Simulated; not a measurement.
A geometry from early in the relaxation of H2 on the 1x1 (101) surface of anatase TiO2 (cut with top plane O), one in a 2x1 cell, started at the site 'over Ti at depth 1.4 Å'.

```yaml
crystal:
  lattice:
    - [7.59752, 0.00000, 0.00000]
    - [1.89938, 5.20899, 0.00000]
    - [0.00000, 0.00000, 28.50000]
  atoms:
    - { symbol: O, position: [0.14089, 0.43645, 0.33526] }
    - { symbol: O, position: [0.64089, 0.43645, 0.33526] }
    - { symbol: Ti, position: [0.06428, 0.74287, 0.36727] }
    - { symbol: Ti, position: [0.56428, 0.74287, 0.36727] }
    - { symbol: O, position: [0.28898, 0.84409, 0.35911] }
    - { symbol: O, position: [0.78898, 0.84409, 0.35911] }
    - { symbol: O, position: [0.46828, 0.12690, 0.38395] }
    - { symbol: O, position: [0.96828, 0.12690, 0.38395] }
    - { symbol: Ti, position: [0.19890, 0.20438, 0.38398] }
    - { symbol: Ti, position: [0.69890, 0.20438, 0.38398] }
    - { symbol: O, position: [0.11103, 0.55589, 0.41952] }
    - { symbol: O, position: [0.61103, 0.55589, 0.41952] }
    - { symbol: O, position: [0.21927, 0.12291, 0.45736] }
    - { symbol: O, position: [0.71927, 0.12291, 0.45736] }
    - { symbol: Ti, position: [0.13521, 0.45918, 0.48977] }
    - { symbol: Ti, position: [0.63521, 0.45918, 0.48977] }
    - { symbol: O, position: [0.36508, 0.53968, 0.49123] }
    - { symbol: O, position: [0.86508, 0.53968, 0.49123] }
    - { symbol: O, position: [0.04246, 0.83018, 0.50877] }
    - { symbol: O, position: [0.54246, 0.83018, 0.50877] }
    - { symbol: Ti, position: [0.27233, 0.91067, 0.51023] }
    - { symbol: Ti, position: [0.77233, 0.91067, 0.51023] }
    - { symbol: O, position: [0.18827, 0.24694, 0.54264] }
    - { symbol: O, position: [0.68826, 0.24694, 0.54264] }
    - { symbol: O, position: [0.29651, 0.81396, 0.58048] }
    - { symbol: O, position: [0.79651, 0.81396, 0.58048] }
    - { symbol: Ti, position: [0.20863, 0.16547, 0.61602] }
    - { symbol: Ti, position: [0.70863, 0.16547, 0.61602] }
    - { symbol: O, position: [0.43926, 0.24295, 0.61605] }
    - { symbol: O, position: [0.93926, 0.24295, 0.61605] }
    - { symbol: O, position: [0.11856, 0.52576, 0.64089] }
    - { symbol: O, position: [0.61856, 0.52576, 0.64089] }
    - { symbol: Ti, position: [0.34325, 0.62698, 0.63273] }
    - { symbol: Ti, position: [0.84325, 0.62698, 0.63273] }
    - { symbol: O, position: [0.26665, 0.93340, 0.66474] }
    - { symbol: O, position: [0.76665, 0.93340, 0.66474] }
    - { symbol: H, position: [0.15862, 0.16547, 0.71878] }
    - { symbol: H, position: [0.25865, 0.16547, 0.71878] }
```

Model: 38-atom slab, 9.4 Å thick at the start under the adsorbate (thin: gaps and levels are the slab's own), 3x4x1 mesh, Fermi-Dirac 0.01 eV, dipole correction, one frame; no symmetry held; no spin, no spin-orbit, no U.

### Question
Which of the free atoms feel forces over three tenths of the largest with PBE with D3(BJ) dispersion, and what are they? Held atoms (counted from 1): 1, 2, 3, 4, 5, 6, 7, 8, 9, 10, 11, 12, 13, 14.

### Answer


```json
[
 {"atom": "O35", "Fx (eV/Å)": "0.00", "Fy": "-0.80", "Fz": "-1.17"},
 {"atom": "H37", "Fx (eV/Å)": "0.43", "Fy": "0.47", "Fz": "0.73"},
 {"atom": "H38", "Fx (eV/Å)": "-0.43", "Fy": "0.47", "Fz": "0.73"}
]
```
